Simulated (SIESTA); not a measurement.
Several settings converged on diamond with one atom displaced (C, R-3m, 2 atoms in the cell)

```yaml
crystal:
  lattice:
    - [0.00000, 1.79242, 1.79242]
    - [1.79242, 0.00000, 1.79242]
    - [1.79242, 1.79242, 0.00000]
  atoms:
    - { symbol: C, position: [0.00805, 0.00805, 0.00805] }
    - { symbol: C, position: [0.25000, 0.25000, 0.25000] }
```

Base method: GGA PBE, numerical atomic orbitals DZP, PseudoDojo PBE standard norm-conserving potentials (rewritten from UPF to PSML) in SIESTA.

Base settings: XC.functional = GGA; XC.authors = PBE; potentials = PseudoDojo PBE standard; PAO.BasisSize = DZP; PAO.EnergyShift = 0.01 Ry; MeshCutoff = 400 Ry; kgrid.MonkhorstPack = 4 4 4; OccupationFunction = FD; ElectronicTemperature = 116.05 K; MaxSCFIterations = 150.

**The cutoff of the real-space grid**

The k-mesh stays at the base's, so the ladder's end is converged at best in this setting alone.

Only quantities that move along the ladder and can be compared are tabulated.

```tsv
MeshCutoff	pressure (GPa)
160 Ry (165 Ry used)	4.12
200 Ry (209 Ry used)	4.35
240 Ry (258 Ry used)	4.36
360 Ry (372 Ry used)	4.24
540 Ry (581 Ry used)	4.40
700 Ry (836 Ry used)	4.28
960 Ry (1032 Ry used)	4.31
```

Coarsest MeshCutoff that holds the pressure within 0.1 GPa of the last step, with all finer ones: 200 Ry (209 Ry used); the step before is off by 0.18 GPa.

**The cutoff for other potential files**

Level: DFT, GGA PBE, numerical atomic orbitals DZP, PseudoDojo PBE stringent norm-conserving potentials (rewritten from UPF to PSML).

In this ladder: pseudopotentials = PseudoDojo PBE stringent.

The k-mesh stays at the base's, so the ladder's end is converged at best in this setting alone.

Only quantities that move along the ladder and can be compared are tabulated.

```tsv
MeshCutoff	pressure (GPa)
180 Ry (209 Ry used)	4.35
220 Ry (258 Ry used)	4.36
340 Ry (372 Ry used)	4.24
480 Ry (581 Ry used)	4.40
600 Ry (661 Ry used)	4.25
800 Ry (836 Ry used)	4.28
```

Coarsest MeshCutoff that holds the pressure within 0.1 GPa of the last step, with all finer ones: 600 Ry (661 Ry used); the step before is off by 0.12 GPa.

Wherever both ladders use the same real grid, their pressures agree to every digit shown, so for carbon the standard and stringent potentials act as one and the same. The stringent set doesn't need a finer grid here: the two ladders name different cutoffs only because they end on different last steps, and the pressure still scatters by about 0.1 GPa from grid to grid.

On the base run: the starting cell has typed, rounded lattice constants, without a prior relaxation at this level. Its lattice was rescaled by up to half a per cent. One atom was moved a little off its site on purpose. Values carry the incompleteness of an atom-centred basis. In the base run, with a pressure of about 4 GPa the cell is away from its equilibrium volume at this level. In the base run, forces exceed 1 eV/Å.

Left out of this page: 7 runs of the series outside the window shown, repeating another row's setting, or not comparable.
